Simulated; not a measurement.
The starting structures come from a database of crystals and need not be the phases stable at ambient conditions.

Consider the following.

```xyz
4
Lattice="3.9093 0.0000 0.0000 0.0000 3.9093 0.0000 0.0000 0.0000 5.5221" Properties=species:S:1:pos:R:3 pbc="T T T"
Zn     1.9546     0.0000     4.2137
Zn     0.0000     1.9546     1.3084
Se     0.0000     0.0000     2.7611
S      1.9546     1.9546     0.0000
```

Space group of this cell: P-4m2. The cell is taken as given.

All values below come from r2SCAN (plane waves, PAW).

The current runs along the normal of the first two printed vectors; no spin-orbit coupling. Scaled by the factor s: all lengths (ions clamped). Meshes 8×8×6 and 8×8 across the current in all rows.

```tsv
s	mean pressure (GPa)	band gap (eV)
0.98	5.0	?
1.00	0.0	2.17
1.02	-3.7	1.92
```

Question: Take the slope of the band gap against ln s from the two given rows, extrapolate to s = 0.98, and say what the run there gives.

Answer: Slope = (1.92 − 2.17) / ln 1.02 = -12.6 eV. The line gives 2.17 + (-12.6) × ln 0.98 = 2.42 eV. The run gives 2.42 eV, on the line to the digits shown.
